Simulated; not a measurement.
Computed paths: O vacancy in SrMoO4 (C2/c), charge state +2

System: O vacancy in SrMoO4 (C2/c) (charge state +2). Method: PBE, PAW (plane waves to 420 eV).

96-site cell at the relaxed PBE lattice, the Γ point alone, smearing 0.01 eV, spin-restricted, no finite-size correction. Static, classical nuclei. The charge state is imposed; whether it is stable for some Fermi level was not computed. Forms of the defect that were not tried may lie lower.

Barriers: single points on a 2×2×2 k-point mesh shifted by half a step at the bands' geometries.

| Route | Start site over the lowest site run (eV) | Hop (Å) | Forward barrier (eV) | Backward barrier (eV) | Neighbours at the start | Neighbours at the saddle | Saddle order | Forward, on the band's own sampling (eV) |
|---|---|---|---|---|---|---|---|---|
| one O atom jumps into the vacancy from a nearby O site (strongly reconstructed ends) | 0.00 | 3.13 | 0.67 | 0.67 | Mo at 1.78 Å | Mo at 1.89, Mo at 1.92 Å | not checked | 0.68 |

Paths come from nudged elastic bands with a climbing image.   A further band (one O atom jumps into the vacancy from a nearby O site, 2.47 Å) gave 0.67 eV forward on its own sampling, 0.67 eV above the lowest site run, but an end relaxed into another structure, so it is not taken as a result. A further band (one O atom jumps into the vacancy from a nearby O site, 2.48 Å) gave 0.67 eV forward on its own sampling, 0.67 eV above the lowest site run, but an end relaxed into another structure, so it is not taken as a result. A further band (one O atom jumps into the vacancy from a nearby O site, 2.59 Å) gave 0.55 eV forward on its own sampling, 0.55 eV above the lowest site run, but a shoulder points to a second hump between its images, so it is not taken as a result. A further band (one O atom jumps into the vacancy from a nearby O site, 3.33 Å) gave 0.68 eV forward on its own sampling, 0.68 eV above the lowest site run, but an end relaxed into another structure, so it is not taken as a result.

The whole set of runs took roughly 7 core-hours.
